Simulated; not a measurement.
Seebeck coefficient (μV/K, mean over directions) of p-type Mg$_{2}$Si (Fm-3m) against carrier density, r2SCAN with spin-orbit coupling, rigid bands. Computed gap 0.44 eV; densities at which minority carriers matter at this gap, or further valleys turn the trend, are left out. Conductivity mass 0.42 mₑ (harmonic mean over directions), N_v = 4.8e19 cm⁻³ at 300 K.

| hole density | 300 K |
|---|---|
| 1e17 cm⁻³ | 763 |
| 1e18 cm⁻³ | 565 |
| 3e18 cm⁻³ | ? |
| 1e19 cm⁻³ | 368 |
| 3e19 cm⁻³ | 275 |
| 1e20 cm⁻³ | ? |
| 3e20 cm⁻³ | ? |
| 1e21 cm⁻³ | 46 |

Question: Complete the blanks.

Answer: 
- 3e18 cm⁻³, 300 K: 470
- 1e20 cm⁻³, 300 K: 179
- 3e20 cm⁻³, 300 K: 102

Rigid bands with a gap fixed in temperature, one relaxation time for all states, no polarons or phonon drag, and whether or not such doping can be reached.
